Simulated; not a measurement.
The reference is Mo in the bcc (W type) structure (space group Im-3m, No. 229; a = 3.161 Å; relaxed with 0.1 eV smearing). Axes: x, y, z lie along the cube axes.

Computed with PBE, PAW, 420 eV (scalar-relativistic without spin-orbit coupling).

Base values:

Volume per atom: 15.79 Å³

It is then changed as follows: biaxial strain −0.42 %, plane normal [111], relaxed out of plane (Cartesian); in-plane vectors clamped, the third vector and the atoms free.

What happens to the energy relative to the base and volume per atom?

The energy goes up by 0.7 meV/atom; the volume per atom decreases by 0.066 Å³ to 15.73 Å³.

No phonon test of stability was made. The final runs are not spin-polarised.
